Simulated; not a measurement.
# Step by step: energy of the reaction between neutral defects in BaTiO3 (P4mm)

We look at the energy of the reaction between neutral defects in BaTiO3 (P4mm). Reaction: cell B + Ba (bcc) → cell A + Ti (hcp) + 1/2 O2 (gas). The sign is products less reactants.

A: a supercell of 40 sites of BaTiO3 (P4mm) with one empty O site between the Ca and one Ti; Ca on a Ti site (5 O at 2.15–2.23 Å); the closest two of these centres are 2.2 Å apart; atoms over 4.5 Å from these centres sit 0.21 Å off their sites on average, so the host itself has distorted; spin state with PBE: run without spin.

B: a supercell of 40 sites of BaTiO3 (P4mm) with Ca on a Ba site (8 O at 2.45–2.79 Å); atoms over 4.5 Å from these centres sit 0.14 Å off their sites on average, so the host itself has distorted; spin state with PBE: run without spin.

Method: PAW, neutral cells at 0 K with nuclei at rest, on structures from PBE. The program runs with its default PAW set. Other levels take these structures. The lattices are those relaxed with PBE, so at other levels the solids can be strained, which adds to the spread. Larger cells are relaxed from a start prepared with the learned potential CHGNet, on a coarser mesh till forces fall under 0.03 eV/Å, which some starts already meet. A dispersion term (D3(BJ), or D4 for r2SCAN) was computed beside these levels and is taken off wherever the name lacks it. The runs are scalar-relativistic, without spin-orbit coupling. The host distorts throughout a defect's cell, so the value holds the energy of that distortion too. Cell A has symmetry P4mm and got no random move, so less symmetric positions, which may lie lower, weren't tried. Cell B has symmetry P4mm and got no random move, so less symmetric positions, which may lie lower, weren't tried.

Total energies of the cells in eV, at zero smearing width. They compare only within one column; the weights balance every element.

| cell | atoms | weight | PBE | RPBE |
|---|---|---|---|---|
| A: BaTiO3:Ca_Ti + V_O | 39 | +1 | -80023.28682 | -80173.10403 |
| B: BaTiO3:Ca_Ba | 40 | −1 | -77144.11547 | -77290.78664 |
| Ti (hcp) | 2 | +1/2 | -4999.33129 | -5008.06749 |
| Ba (bcc) | 1 | −1 | -5949.53911 | -5959.19102 |
| O2 (gas) | 2 | +1/2 | -1129.93688 | -1133.88935 |

PBE: (-80023.28682) − (-77144.11547) + 1/2 × (-4999.33129) − (-5949.53911) + 1/2 × (-1129.93688) = 5.734 eV.

RPBE: (-80173.10403) − (-77290.78664) + 1/2 × (-5008.06749) − (-5959.19102) + 1/2 × (-1133.88935) = 5.895 eV.

What follows from the PBE value: Per mole of the reaction as written, 5.734 eV × 96.485 = 553.2 kJ.
